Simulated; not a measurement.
Base system: Ir in the fcc (Cu type) structure (space group Fm-3m, No. 225; a = 3.872 Å; relaxed with 0.1 eV smearing). Axes: x, y, z lie along the cube axes.

Structures relaxed with the program, PBE, PAW, cutoff 420 eV, no spin-orbit coupling.

Base:

Simulated powder pattern, Cu Kα1, λ = 1.54056 Å (kinematic, ideal powder, no thermal factors, no anomalous dispersion; the 10 strongest lines at most, above 2 %, up to 2θ = 90°):

```
2θ (°)  I/Imax (%)    hkl
------  ----------  -----
40.32          100  (111)
46.90           49  (200)
68.49           33  (220)
82.58           40  (311)
87.14           12  (222)
```

After one change:

Simulated powder pattern, Cu Kα1, λ = 1.54056 Å (kinematic, ideal powder, no thermal factors, no anomalous dispersion; the 10 strongest lines at most, above 2 %, up to 2θ = 90°):

```tsv
2θ (°)	I/Imax (%)
40.68	100
46.90	34
48.17	16
68.49	11
69.50	21
82.82	27
84.71	13
88.08	12
```

**Question.** Which of these changes matches the shifts?
A) uniaxial strain ε_zz = −2.50 %
B) uniaxial strain ε_zz = −0.50 %
C) uniaxial strain ε_zz = −2.00 %
D) uniaxial strain ε_zz = +2.50 %

**Answer.** A, uniaxial strain ε_zz = −2.50 %. Its volume per atom is 14.15 Å³ against 14.51 Å³, and its space group is I4/mmm (No. 139).

Stability against distortions was not tested. The final runs are not spin-polarised.
